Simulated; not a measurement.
Start from MoS$_{2}$ in the 2H-MoS2 type structure (space group P6_3/mmc, No. 194; layered, stacked along the Cartesian z axis).

Space group P6₃/mmc (No. 194); a = 3.1494 Å, b = 3.1494 Å, c = 12.0915 Å, α = 90.00°, β = 90.00°, γ = 120.00°

```tsv
atom	site	symmetry	x	y	z
Mo	2c	-6m2	0.3333	0.6667	0.2500
S	4f	3m.	0.6667	0.3333	0.1205
```

Calculations: PBE-D3(BJ), no spin-orbit coupling, earlier PAW set.

Base values:

| Property | Result |
|---|---|
| Density | 5.12 g/cm³ |
| Gap character | indirect, from Γ to a point between K and Γ |

It is then changed as follows: the layers are restacked (one layer a cell, next layer shifted by a/√3 one way, start R3m; a/√3 is a third of the long diagonal of a hexagonal layer's cell, and shifts in brackets are in units of the in-plane vectors) and relaxed.

Starting cell:

```xyz
3
Lattice="-1.5747 -2.7275 0.0000 -3.1494 0.0000 0.0000 -1.5747 -0.9092 -6.0457" Properties=species:S:1:pos:R:3 pbc="T T T"
S     -1.5747    -0.9092     0.0000
Mo    -4.7242    -2.7275    -4.4799
S     -3.1494    -1.8183    -2.9141
```

Question: Estimate the effect on the gap character and density.

Answer: The gap character (in this cell's own zone, which can be folded) stays indirect, now T → Γ–S₀ (56 % along); the density increases by 0.03 g/cm³ to 5.15 g/cm³.

Stability against distortions was not tested. k-point labels follow each cell's own Brillouin zone.
